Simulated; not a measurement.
Consider a 9-atom supercell of PtSe₂ in the CdI2 type structure (space group P-3m1, No. 164; a = 3.739 Å, c = 4.629 Å; layered) at its relaxed geometry.

Computed with PBEsol-D3(BJ), without spin-orbit coupling, earlier PAW set. The layers come out much too close together here: c is well short of the measured value, and the relaxation around a defect may differ at the true spacing.

For the base:

* **Mean distance from the defect site to its nearest host atoms**: 2.50 Å
* **Pressure**: 0.0 GPa

The change: a neutral Pt vacancy, atoms relaxed at fixed cell, starting from a slightly rattled geometry.

Estimate the effect on the mean distance from the defect site to its nearest host atoms.

The mean distance from the defect site to its nearest host atoms increases by 0.08 Å (2.50 Å → 2.58 Å).

Estimate the effect on the largest displacement of a host atom from its site in the perfect cell.

The largest displacement of a host atom from its site in the perfect cell amounts to 0.28 Å.

How does this affect the pressure?

The pressure goes from zero to -1.8 GPa.

In so small a cell the defect repeats every few ångströms: this is an ordered compound, not a dilute defect. All final runs are without spin polarisation. The defect cell is not spin-polarised.
